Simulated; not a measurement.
The parent structure is BaTiO$_{3}$ (space group P4mm, No. 99; a = 3.973 Å, c = 4.112 Å). Axes: x, y, z lie along a, b, c of the conventional cell.

Level of theory: r2SCAN, PAW, cutoff 500 eV, no SOC, earlier PAW set.

The change: a pure shear with ε_yz = ε_zy = 0.0157, atoms relaxed at fixed cell.

Question: Predict the stress tensor and what it implies for the stiffness.

Answer: Stress of the strained cell less that of the base (GPa, compression positive):
```
   0.17    0.00    0.00
   0.00    1.96   -3.07
   0.00   -3.07    0.24
```

Then −Δσ/γ with γ = 2ε = 0.0314 gives secant stiffness values (nonlinear terms included at this strain): C44 ≈ 98 GPa.

Whether these cells are dynamically stable was not tested. The final runs are not spin-polarised.
